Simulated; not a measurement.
Y (hcp), prismatic {10-10} plane, cut in the gap of 1.05 Å, slip along 1/3<11-20>. One fault in a tilted periodic cell of 12 layers (18.981 Å high, held); atoms relax along the normal alone, which with the held height raises the peaks somewhat. Slip vector 3.653 Å long. k-points: Γ-centred 11×7×2 mesh; occupations: Fermi-Dirac, 0.10 eV; spin polarisation not allowed. Spin-orbit coupling is left out.

Question: Estimate the shape of the fault-energy line (peak, inner minima, steepest slope) that PBE returns for this input.

Answer: 
* **highest fault energy on the line**: 878 mJ/m² at 0.50 of the slip
* **inner minima (faults that can rest on this line)**: none on the points computed
* **steepest rise (ideal shear stress of rigid slip, from neighbouring points)**: 7.8 GPa
* **pressure of the held cell at the peak**: 0.50 GPa
(fraction of slip, γ (mJ/m²)): (0.000, 0); (0.083, 86); (0.167, 295); (0.250, 533); (0.333, 727); (0.417, 842); (0.500, 878); (0.583, 842); (0.667, 728); (0.750, 534); (0.833, 296); (0.917, 87)
